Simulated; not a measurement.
System: C vacancy in 2H silicon carbide (charge state -2). The step: one C atom jumps into the vacancy from a nearby C site (strongly reconstructed ends); the atom moves 3.06 Å along (0.01, 1.00, -0.01) of the unit cell; the moving atom starts with neighbours Si at 1.89, Si at 1.92, Si at 1.96, Si at 1.99 Å and ends with Si at 1.86, Si at 1.89, 2 Si at 1.90 Å. DFT values are from the program (plane-wave PAW, 420 eV unless said) in a cell of 72 host sites, spin-restricted, static, with no finite-size correction. The host's phase is taken as given; its stability against other phases was not computed. The charge state is imposed; whether it is stable for some Fermi level was not computed. Forms of the defect that were not tried may lie lower. For the PBE band: the saddle point's order was not checked.

```tsv
Level	Forward barrier (eV)	Cost of the band or of the saddle's single point
PBE, the Γ point alone, band relaxed	2.48	very roughly 11 core-minutes
PBE, a 2×2×2 k-point mesh shifted by half a step along c, same geometries	3.04	roughly 50 core-seconds
r2SCAN at 500 eV, the Γ point alone, same geometries	2.89	very roughly 30 core-seconds
```

The program is an electronic-structure code.
